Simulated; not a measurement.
# RbCl under a change: isotropic strain −0.84 %

The reference is RbCl in the rock salt structure (space group Fm-3m, No. 225; a = 6.614 Å).

It is then changed as follows: the cell is scaled by 0.9916 in all directions; the atoms relax in the strained cell.

Calculations: unnamed code, r2SCAN, PAW, cutoff 500 eV, spin-orbit coupling left out. Settings: 9×9×9 k-points, 0.05 eV Fermi–Dirac smearing.

| quantity | base | changed | shift |
|---|---|---|---|
| volume per atom | 36.16 Å³ | 35.26 Å³ | -0.90 Å³ |
| shortest interatomic distance | 3.307 Å | 3.279 Å | -0.028 Å |
| energy relative to the base (free energy F) | 0 meV/atom | +1.3 meV/atom | +1.3 meV/atom |
| pressure | 0.01 GPa | 0.46 GPa | +0.45 GPa |
| band gap | 5.55 eV | 5.63 eV | +0.08 eV |
| gap character | direct at Γ | direct at Γ | – |
| mean gap deformation potential ΔEg/Δln V | – | -3.2 eV | – |
| electron mass | 0.43 mₑ (at Γ) | 0.43 mₑ (at Γ) | – |
| valley order (the lowest conduction-band minima on the path, energy above the VBM, named in the base's zone) | Γ 5.55 eV; X along ⟨100⟩ 6.67 eV | Γ 5.63 eV; X along ⟨100⟩ 6.65 eV | – |

Final structure:

```
CELL_PARAMETERS angstrom
      0.00000     3.27914     3.27914
      3.27914     0.00000     3.27914
      3.27914     3.27914     0.00000
ATOMIC_POSITIONS crystal
  Cl 0.00000 0.00000 0.00000
  Rb 0.50000 0.50000 0.50000
```

Masses are band curvatures over ±0.01 Å⁻¹ around the edge. Whether these cells are dynamically stable was not tested.
